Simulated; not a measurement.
# Alloy series in Sn

Take Sn (space group I4_1/amd, No. 141; a = 5.886 Å, c = 3.184 Å) as the base.

The other end (x = 1) is Cd (space group I4_1/amd, No. 141; a hypothetical phase, not in the database extracts checked): 24.55 Å³/atom, gap zero; this end may not be an ambient phase.

Cd replaces a fraction x of Sn; each row is one arrangement (x, atoms in the cell, starting space group or random), fully relaxed.

All numbers come from r2SCAN, PAW, 500 eV (without spin-orbit coupling).

Notes on the quantities. mixing energy: to 0.01 eV only: unlike meshes or grids; against an end that may be hypothetical.

```tsv
variant	mixing energy	volume per atom
base	–	27.58 Å³
x(Cd) = 0.25, 8 atoms, C2/m	0.00 eV/atom	26.54 Å³
x(Cd) = 0.5, 6 atoms, Cm	-0.01 eV/atom	26.53 Å³
x(Cd) = 0.625, 8 atoms, Cm	-0.03 eV/atom	25.31 Å³
```

Each cell is one ordered arrangement of few atoms, which overstates ordering effects compared with a random alloy. Stability against distortions was not tested.
